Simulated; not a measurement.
Related cells compared by their band gap.

Cell A: BN (Pm-3n), 12 atoms in the cell; this is a structure built by hand that this text hasn't matched to a measured one, k-point mesh 8×8×8 on the run's own vectors.
```xyz
12
Lattice="4.4397 0.0000 0.0000 0.0000 4.4397 0.0000 0.0000 0.0000 4.4397" Properties=species:S:1:pos:R:3 pbc="T T T"
B      1.1099     2.2198     0.0000
B      3.3297     2.2198     0.0000
B      0.0000     1.1099     2.2198
B      0.0000     3.3297     2.2198
B      2.2198     0.0000     1.1099
B      2.2198     0.0000     3.3297
N      2.2198     1.1099     0.0000
N      2.2198     3.3297     0.0000
N      0.0000     2.2198     1.1099
N      0.0000     2.2198     3.3297
N      1.1099     0.0000     2.2198
N      3.3297     0.0000     2.2198
```

Cell B: AlN (Pm-3n), 12 atoms in the cell; this is a structure built by hand that this text hasn't matched to a measured one, k-point mesh 6×6×6 on the run's own vectors.
```
AlN
1.0
    5.37166     0.00000     0.00000
    0.00000     5.37166     0.00000
    0.00000     0.00000     5.37166
Al N
6 6
Direct
  0.25000   0.50000   0.00000
  0.75000   0.50000   0.00000
  0.00000   0.25000   0.50000
  0.00000   0.75000   0.50000
  0.50000   0.00000   0.25000
  0.50000   0.00000   0.75000
  0.50000   0.25000   0.00000
  0.50000   0.75000   0.00000
  0.00000   0.50000   0.25000
  0.00000   0.50000   0.75000
  0.25000   0.00000   0.50000
  0.75000   0.00000   0.50000
```

Cell C: GaN (Pm-3n), 12 atoms in the cell; this is a structure built by hand that this text hasn't matched to a measured one, k-point mesh 6×6×6 on the run's own vectors.
```yaml
crystal:
  lattice:
    - [5.57214, 0.00000, 0.00000]
    - [0.00000, 5.57214, 0.00000]
    - [0.00000, 0.00000, 5.57214]
  atoms:
    - { symbol: Ga, position: [0.25000, 0.50000, 0.00000] }
    - { symbol: Ga, position: [0.75000, 0.50000, 0.00000] }
    - { symbol: Ga, position: [0.00000, 0.25000, 0.50000] }
    - { symbol: Ga, position: [0.00000, 0.75000, 0.50000] }
    - { symbol: Ga, position: [0.50000, 0.00000, 0.25000] }
    - { symbol: Ga, position: [0.50000, 0.00000, 0.75000] }
    - { symbol: N, position: [0.50000, 0.25000, 0.00000] }
    - { symbol: N, position: [0.50000, 0.75000, 0.00000] }
    - { symbol: N, position: [0.00000, 0.50000, 0.25000] }
    - { symbol: N, position: [0.00000, 0.50000, 0.75000] }
    - { symbol: N, position: [0.25000, 0.00000, 0.50000] }
    - { symbol: N, position: [0.75000, 0.00000, 0.50000] }
```

All numbers come from an electronic-structure code, plane waves with PAW, its PAW set soft_1, cutoff 420 eV, 500 eV for r2SCAN. The structures are at rest with PBE; other levels are single points on them. HSE06 runs on coarser k-point meshes, which give the PBE gaps of the finer ones within 0.03 eV. Neutral cells; Fermi-Dirac smearing of at most 0.05 eV in the solids, energies taken to zero width. The lattices are those relaxed with PBE, so at other levels the solids can be strained, which adds to the spread. Cells are local rest points, mostly with their start's symmetry. The runs are scalar-relativistic, without spin-orbit coupling. A dispersion term ran beside these levels; it doesn't touch the electrons. Gaps are highest filled to lowest empty Kohn-Sham level on the run's k-point mesh, states of defects and surfaces included; edges off the mesh make the true gap smaller, and under 0.08 eV counts as none; a gap is called direct where the least direct separation is within 0.02 eV of it.

### Question
Predict the band gap (eV) of each cell with HSE06.

### Answer
```csv
cell,HSE06
A,5.86
B,3.88
C,2.65
```

With HSE06 the value is lowest for C and highest for A.

### Question
Does the picture change with the functional?

### Answer
```tsv
cell	PBE	r2SCAN
A	4.57 (indirect)	4.77 (indirect)
B	2.64 (direct)	2.95 (direct)
C	1.50 (direct)	1.74 (direct)
```

With PBE the value is lowest for C and highest for A. With r2SCAN the value is lowest for C and highest for A.
